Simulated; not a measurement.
A structure of cubic HfO2 (0 0 1) on diamond (0 0 1) (film strained to the substrate, faces as cut) off equilibrium:

```
CELL_PARAMETERS angstrom
      3.57155     0.00000     0.00452
      0.00000     3.57155    -0.01480
      0.18784     0.91411    29.67574
ATOMIC_POSITIONS crystal
  C  0.00609 0.95368 0.06002
  C  0.50428 0.45223 0.06012
  C  0.35019 0.11025 0.03304
  C  0.66136 0.79857 0.03481
  C  0.50136 0.94153 0.11996
  C  0.00099 0.44170 0.12174
  C  0.76480 0.20878 0.09088
  C  0.24139 0.68493 0.09086
  C  0.99740 0.92977 0.18123
  C  0.49725 0.42978 0.18124
  C  0.25105 0.18418 0.15108
  C  0.74793 0.68725 0.15110
  C  0.49363 0.91726 0.24129
  C  0.99364 0.41728 0.24135
  C  0.74590 0.17388 0.21131
  C  0.24528 0.67332 0.21131
  C  0.99015 0.90475 0.30133
  C  0.48953 0.40396 0.30132
  C  0.24183 0.16080 0.27128
  C  0.74177 0.66089 0.27134
  C  0.48755 0.88929 0.36150
  C  0.98442 0.39284 0.36150
  C  0.73795 0.14771 0.33140
  C  0.23790 0.64774 0.33137
  C  0.99260 0.88946 0.42168
  C  0.47148 0.36562 0.42169
  C  0.23413 0.13460 0.39086
  C  0.73396 0.63421 0.39258
  C  0.57146 0.77408 0.47921
  C  0.88448 0.45623 0.47930
  C  0.72982 0.12042 0.45261
  C  0.23022 0.62112 0.45221
  Hf 0.72622 0.07044 0.62028
  Hf 0.23169 0.59059 0.53562
  Hf 0.71151 0.03379 0.79540
  Hf 0.22034 0.55324 0.70798
  Hf 0.67805 0.04066 0.96868
  Hf 0.20899 0.55648 0.88331
  O  0.23072 0.08221 0.56926
  O  0.72980 0.57861 0.58434
  O  0.21830 0.04539 0.74327
  O  0.71728 0.54258 0.76062
  O  0.72272 0.55931 0.67275
  O  0.22405 0.06288 0.65571
  O  0.18425 0.04859 0.91985
  O  0.67547 0.55261 0.93528
  O  0.70632 0.53567 0.84840
  O  0.20943 0.03714 0.83113
```

All values below come from PBE (plane waves to 420 eV, PAW). Spin–orbit coupling is left out; the runs are not spin-polarised. Its k-point mesh 7×7×1, Fermi–Dirac width 0.05 eV.

Problem. What forces act on the atoms (eV/Å, in the order given), and what is the pressure?

Solution. 
```
atom      Fx      Fy      Fz
----  ------  ------  ------
C1    -0.197  -0.198   0.824
C2    -0.157   0.113   0.212
C3    -1.625   1.196  -0.467
C4     1.562  -1.258  -0.446
C5     0.045  -0.033   0.433
C6    -0.071   0.052   0.191
C7     0.408   0.389  -0.027
C8    -0.558  -0.437   0.206
C9     0.010  -0.015  -0.081
C10    0.030  -0.015  -0.095
C11   -0.115   0.046  -0.078
C12    0.053  -0.075  -0.046
C13    0.013  -0.014  -0.024
C14   -0.001  -0.005  -0.021
C15    0.037   0.041  -0.082
C16   -0.062  -0.068  -0.084
C17    0.049   0.032   0.059
C18   -0.044  -0.052   0.064
C19   -0.008  -0.001   0.018
C20   -0.006  -0.012   0.033
C21   -0.074   0.112   0.048
C22    0.071  -0.114   0.053
C23   -0.002   0.003   0.061
C24   -0.001  -0.008   0.089
C25    0.431   0.568  -0.036
C26   -0.445  -0.535  -0.052
C27   -0.010  -0.023  -0.095
C28    0.002  -0.021  -0.359
C29    0.108   1.621   0.077
C30   -0.171  -1.614   0.126
C31    0.028   0.047  -0.319
C32    0.003  -0.040  -1.215
Hf33   0.011   0.009  -0.388
Hf34   0.058  -0.018   1.213
Hf35   0.000   0.031   0.216
Hf36   0.002   0.004  -0.232
Hf37   0.362  -0.526  -0.731
Hf38  -0.069   0.072   0.423
O39   -0.042  -0.018   0.254
O40    0.037   0.024   0.210
O41    0.004   0.006   0.070
O42   -0.007   0.012  -0.030
O43   -0.001   0.002   0.051
O44   -0.005   0.001   0.186
O45    0.243  -0.060   0.097
O46    0.055   0.749  -0.128
O47    0.067   0.035  -0.138
O48   -0.018  -0.003  -0.040
```

Pressure: 3.49 GPa.
